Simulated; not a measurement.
# Cohesive energy of Si (Ia-3, No. 206; start COD 9011056; another form than the element's usual one) at several levels of theory

No measured value is used here.

```
level (code)           value (eV/atom)  cell (Å³/atom)
---------------------  ---------------  --------------
LDA                         ?           17.71
PBE                      4.40           18.45
PBE-D3(BJ)               4.75           17.83
r²SCAN+rVV10             4.64           18.25
```

Task: Fill in the missing entries.

Result: 
- LDA, value (eV/atom): 5.17

LDA, PBE, PBE-D3(BJ), r²SCAN+rVV10: the relaxation could not lower the start's symmetry, so the cell can be a saddle point above a distorted one. Each level is taken at its own relaxed cell. Cutoffs differ between the levels. The program's density-functional and Hartree–Fock values are scalar-relativistic unless marked +SOC, with PAW data made under PBE.
